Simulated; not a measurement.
The reference is KZnF$_{3}$ in the cubic perovskite structure (space group Pm-3m, No. 221; a = 4.1275 Å). Axes: x, y, z lie along the cube axes.

Structures relaxed with DFT with PBE, PAW potentials and a 420 eV plane-wave cutoff, no spin-orbit coupling.

Base:

Simulated powder pattern, Cu Kα, λ = 1.54184 Å (kinematic, ideal powder, no thermal factors, no anomalous dispersion; the 14 strongest lines at most, above 2 %, up to 2θ = 90°):

```tsv
2θ (°)	I/Imax (%)	hkl
21.53	36	(100)
30.63	100	(110)
37.75	3.3	(111)
43.87	60	(200)
49.37	16	(210)
54.45	37	(211)
63.78	33	(220)
68.16	6.8	(221)
72.41	15	(310)
80.63	10	(222)
84.67	2.7	(320)
88.67	18	(321)
```

Now apply this change: biaxial strain +2.50 %, plane normal [111], relaxed out of plane (Cartesian); in-plane vectors clamped, the third vector and the atoms free.

Q: Predict the new powder pattern.

A: 
Simulated powder pattern, Cu Kα, λ = 1.54184 Å (kinematic, ideal powder, no thermal factors, no anomalous dispersion; the 14 strongest lines at most, above 2 %, up to 2θ = 90°):

```tsv
2θ (°)	I/Imax (%)	hkl
21.33	59	(100)
29.87	86	(1 0 -1)
30.82	80	(110)
43.45	100	(200)
48.25	14	(2 0 -1)
49.53	13	(210)
53.02	16	(1 1 -2)
53.62	32	(2 1 -1)
55.39	14	(211)
62.05	30	(2 0 -2)
64.20	26	(220)
70.88	13	(3 0 -1)
72.40	12	(310)
78.77	13	(2 2 -2)
```

The indices refer to the base's conventional cell; one index is shown for lines that coincide. The space group is now R-3m (No. 166).

No phonon test of stability was made. Many cubic perovskites are stable only at high temperature; tilts and polar distortions were not tested.
